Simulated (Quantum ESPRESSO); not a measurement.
Output of a Quantum ESPRESSO run (abridged):

```
     G-vector sticks info
     --------------------
     sticks:   dense  smooth     PW     G-vecs:    dense   smooth      PW
     Sum        2559    2041    629                53159    37987    6543

     bravais-lattice index     =            5
     lattice parameter (alat)  =      20.3547  a.u.
     unit-cell volume          =    1112.6497 (a.u.)^3
     number of atoms/cell      =            5
     number of atomic types    =            2
     number of electrons       =        48.00
     number of Kohn-Sham states=           29
     kinetic-energy cutoff     =      40.0000  Ry
     charge density cutoff     =     200.0000  Ry
     scf convergence threshold =      1.0E-11
     mixing beta               =       0.4000
     number of iterations used =            8  plain     mixing
     Exchange-correlation= SLA  PW   PBE  PBE
                           (   1   4   3   4   0   0   0)

     crystal axes: (cart. coord. in units of alat)
               a(1) = (   0.197790  -0.114194   0.973570 )
               a(2) = (   0.000000   0.228388   0.973570 )
               a(3) = (  -0.197790  -0.114194   0.973570 )

     reciprocal axes: (cart. coord. in units 2 pi/alat)
               b(1) = (  2.527935 -1.459504  0.342382 )
               b(2) = (  0.000000  2.919008  0.342382 )
               b(3) = ( -2.527935 -1.459504  0.342382 )

     ./sb_pbe_v1.4.uspp.F.UPF
     Pseudo is Ultrasoft + core correction, Zval = 15.0
     Using radial grid of  891 points,  6 beta functions with:
     Q(r) pseudized with  8 coefficients,  rinner =    1.350   1.350   1.350
                                                       1.350   1.350

     ./te_pbe_v1.uspp.F.UPF
     Pseudo is Ultrasoft + core correction, Zval =  6.0
     Using radial grid of  891 points,  5 beta functions with:
     Q(r) pseudized with  6 coefficients,  rinner =    1.800   1.800   1.800
                                                       1.800   1.800

   [... lines left out ...]
         4        Te     tau(   4) = (   0.0000000  -0.0000000   0.6351289  )
         5        Te     tau(   5) = (   0.0000000   0.0000000   0.0000000  )

   Crystallographic axes

     site n.     atom                  positions (cryst. coord.)
         1        Sb     tau(   1) = (  0.6042000  0.6042000  0.6042000  )
         2        Sb     tau(   2) = (  0.3958000  0.3958000  0.3958000  )
         3        Te     tau(   3) = (  0.7825430  0.7825430  0.7825430  )
         4        Te     tau(   4) = (  0.2174570  0.2174570  0.2174570  )
         5        Te     tau(   5) = (  0.0000000  0.0000000  0.0000000  )

     number of k points=    19  Marzari-Vanderbilt smearing, width (Ry)=  0.0200
                       cart. coord. in units 2pi/alat
        k(    1) = (   0.0000000   0.0000000   0.0000000), wk =   0.0160000
        k(    2) = (  -0.5055870  -0.2919008   0.0684765), wk =   0.0960000
        k(    3) = (  -1.0111741  -0.5838016   0.1369530), wk =   0.0960000
   [... 16 lines left out ...]

     Dense  grid:    53159 G-vectors     FFT dimensions: (  96,  96,  96)

     Smooth grid:    37987 G-vectors     FFT dimensions: (  81,  81,  81)

     Initial potential from superposition of free atoms

     starting charge      45.9993, renormalised to      48.0000
     Self-consistent Calculation

     iteration #  1     ecut=    40.00 Ry     beta= 0.40
     Davidson diagonalization with overlap

---- Real-time Memory Report at c_bands before calling an iterative solver
           260 MiB given to the printing process from OS
           134 MiB allocation reported by mallinfo(arena+hblkhd)
------------------
     ethr =  1.00E-02,  avg # of iterations =  2.3

     total energy              =    -449.18389134 Ry
     estimated scf accuracy    <       1.25494716 Ry

     iteration #  2     ecut=    40.00 Ry     beta= 0.40
     Davidson diagonalization with overlap

---- Real-time Memory Report at c_bands before calling an iterative solver
           322 MiB given to the printing process from OS
           169 MiB allocation reported by mallinfo(arena+hblkhd)
------------------
     ethr =  2.61E-03,  avg # of iterations =  2.7
     Minimization algorithm failed to find Fermi energy: reverting to bisection
     Possible cause: smearing is larger than the electronic band-gap.

   [... lines left out ...]
------------------
     ethr =  2.16E-03,  avg # of iterations =  2.2

     total energy              =    -449.37417813 Ry
     estimated scf accuracy    <       0.69561275 Ry

   [... 11 blocks of this kind left out ...]

     iteration # 15     ecut=    40.00 Ry     beta= 0.40
     Davidson diagonalization with overlap

---- Real-time Memory Report at c_bands before calling an iterative solver
           332 MiB given to the printing process from OS
           179 MiB allocation reported by mallinfo(arena+hblkhd)
------------------
     ethr =  2.58E-12,  avg # of iterations =  3.3

     total energy              =    -449.44503276 Ry
     estimated scf accuracy    <          1.4E-10 Ry

     iteration # 16     ecut=    40.00 Ry     beta= 0.40
     Davidson diagonalization with overlap

---- Real-time Memory Report at c_bands before calling an iterative solver
           332 MiB given to the printing process from OS
           179 MiB allocation reported by mallinfo(arena+hblkhd)
------------------
     ethr =  2.98E-13,  avg # of iterations =  2.0
     End of self-consistent calculation

          k = 0.0000 0.0000 0.0000 (  4755 PWs)   bands (ev):

   -22.2601 -22.2601 -22.2597 -22.2597 -22.2575 -22.2571 -22.2555 -22.2555
   -22.2550 -22.2550  -5.8729  -5.1747  -4.2220  -1.0361   0.1304   5.2252
     5.2779   5.3614   5.3614   5.5089   5.5089   6.2177   6.2177   7.2915
     7.5750   7.8975   7.8975   9.2088   9.2693

     occupation numbers
     1.0000   1.0000   1.0000   1.0000   1.0000   1.0000   1.0000   1.0000
     1.0000   1.0000   1.0000   1.0000   1.0000   1.0000   1.0000   1.0000
     1.0000   1.0000   1.0000   1.0000   1.0000   1.0000   1.0000   0.4818
     0.0380   0.0002   0.0002   0.0000   0.0000

          k =-0.5056-0.2919 0.0685 (  4740 PWs)   bands (ev):

   -22.2606 -22.2602 -22.2584 -22.2581 -22.2568 -22.2563 -22.2560 -22.2556
   -22.2555 -22.2549  -5.5056  -4.8552  -3.9930  -1.1935  -0.3061   3.4206
     3.7812   4.2745   4.5189   5.0638   5.7965   6.0846   6.2210   6.9226
     8.1920   8.6065   8.7628   9.5839   9.6103

     occupation numbers
     1.0000   1.0000   1.0000   1.0000   1.0000   1.0000   1.0000   1.0000
     1.0000   1.0000   1.0000   1.0000   1.0000   1.0000   1.0000   1.0000
     1.0000   1.0000   1.0000   1.0000   1.0000   1.0000   1.0000   1.0826
     0.0000   0.0000   0.0000   0.0000   0.0000

   [... 17 blocks of this kind left out ...]

     the Fermi energy is     7.3227 ev

!    total energy              =    -449.44503276 Ry
     estimated scf accuracy    <          6.4E-12 Ry
     smearing contrib. (-TS)   =       0.00152015 Ry
     internal energy E=F+TS    =    -449.44655291 Ry

     The total energy is F=E-TS. E is the sum of the following terms:
     one-electron contribution =    -241.79140851 Ry
     hartree contribution      =     143.47125925 Ry
     xc contribution           =    -131.39103739 Ry
     ewald contribution        =    -219.73536626 Ry

     convergence has been achieved in  16 iterations

     Forces acting on atoms (cartesian axes, Ry/au):

     atom    1 type  1   force =     0.00000000    0.00000000    0.00657787
     atom    2 type  1   force =     0.00000000   -0.00000000   -0.00657787
     atom    3 type  2   force =    -0.00000000    0.00000000    0.01476445
     atom    4 type  2   force =     0.00000000    0.00000000   -0.01476445
     atom    5 type  2   force =     0.00000000    0.00000000    0.00000000

     Total force =     0.022859     Total SCF correction =     0.000015

          total   stress  (Ry/bohr**3)                   (kbar)     P=       22.09
   0.00014926   0.00000000   0.00000000           21.96        0.00        0.00
  -0.00000000   0.00014926   0.00000000           -0.00       21.96        0.00
   0.00000000   0.00000000   0.00015208            0.00        0.00       22.37

   JOB DONE.
```

Task: What input produced this log?

Result: Other spellings and defaults could give the same log, and not every line can be read from it. The input that was run (DFT, PBE, plane waves, GBRV 1.5 ultrasoft (PBE) pseudopotentials):

```fortran
&control
    calculation = 'scf'
    prefix = 'run'
    outdir = './tmp/'
    pseudo_dir = './'
    verbosity = 'high'
    tprnfor = .true.
    tstress = .true.
/
&system
    ibrav = 5
    celldm(1) = 20.3546741826
    celldm(4) = 0.921758329439
    nat = 5
    ntyp = 2
    ecutwfc = 40
    ecutrho = 200
    occupations = 'smearing'
    smearing = 'marzari-vanderbilt'
    degauss = 0.019992
/
&electrons
    conv_thr = 1.0e-11
    mixing_beta = 0.4
/
ATOMIC_SPECIES
Sb   121.7600  sb_pbe_v1.4.uspp.F.UPF
Te   127.6000  te_pbe_v1.uspp.F.UPF
ATOMIC_POSITIONS crystal
Sb    0.6042000000    0.6042000000    0.6042000000
Sb    0.3958000000    0.3958000000    0.3958000000
Te    0.7825430000    0.7825430000    0.7825430000
Te    0.2174570000    0.2174570000    0.2174570000
Te    0.0000000000    0.0000000000    0.0000000000
K_POINTS automatic
5 5 5  0 0 0
```

The starting cell comes from a database of computed structures (which also holds hypothetical and non-ambient phases and stackings), without a prior relaxation at this level. Its lattice was rescaled by a random factor within 2.5 % of one. The run gives no clean gap (levels at the Fermi energy touch, overlap or are partly filled at this smearing), which alone does not show that the compound is a metal.
